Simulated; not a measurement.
# CO on the 1x1 (111) surface of rock-salt TiN (cut with top plane N), one in a 2x2 cell, started at the site 'top N'

Host crystal: rock-salt TiN, a metal or without a clear band gap (PBE).

The numbers are results of PBE (plane waves to 420 eV, PAW), not measurements.

Set-up: 30 atoms (CO on a nitrogen-rich Ti12N16 slab with N planes on both faces, a closed-shell composition, unlike bulk TiN), 6.9 Å thick at the start under the adsorbate (thin: gaps and levels are the slab's own); mesh 5x5x1; 0.1 eV smearing; dipole correction on; 12 atoms held, the rest relaxed; start symmetry kept, larger cells not searched; no spin, no spin-orbit, no U, no dispersion correction. At the end no host atom lies within bonding distance. In PBE it is, or lies within 0.03 eV of, the lowest of the starts that converged.

- adsorption energy against CO(g): -0.005 eV
- gap of the slab on its k-mesh: 1.08 eV
- highest filled level below the top vacuum level: 7.43 eV
- change of the step from the bottom to the top vacuum level, against the clean slab: -0.21 eV
- energy released by relaxation: 1.82 eV
- height of the binding atom over the mean of the host atoms within 0.3 Å of the top one: 398.0 pm
- nearest host atoms of the binding atom: N at 3.98 Å, N at 4.99 Å, N at 4.99 Å
- largest move of a host atom: 0.00 Å
- cost: roughly 11 core-minutes

A negative adsorption energy means that the adsorbate is more stable on the surface than in its reference.
